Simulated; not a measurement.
PbI2, response to strain and stress

Take PbI2 in the 2H-MoS2 type structure (space group P6_3/mmc, No. 194; a = 4.397 Å, c = 14.847 Å) as the base. Axes: x lies along a and z along c of the hexagonal cell.

Atoms relax in every strained cell; under biaxial strain the out-of-plane vector relaxes, under stress the whole cell.

Level of theory: PBE-D3(BJ)/PAW, spin-orbit coupling left out.

Candidates:
(a) biaxial strain −3.54 %, plane normal [001]
(b) uniaxial strain ε_zz = −2.99 %
(c) tensor shear ε_xy = −1.98 %
(d) 2 GPa uniaxial tension along x

For the base:

The shortest interatomic distance comes out as 3.261 Å.

Order them by shortest interatomic distance, lowest first.

(a) biaxial strain −3.54 %, plane normal [001] (3.232 Å), (c) tensor shear ε_xy = −1.98 % (3.244 Å), (b) uniaxial strain ε_zz = −2.99 % (3.251 Å), (d) 2 GPa uniaxial tension along x (3.295 Å)

Under (d) the crystal is not just stretched elastically: the cell lengthens from 4.397 to 6.240 Å along x and goes over to a different structure (space group Fmmm), to which the distance of 3.295 Å belongs.

Relaxations keep the symmetry that start and load share; stability was not tested. PbI2 in this structure type is a model phase that may not exist.
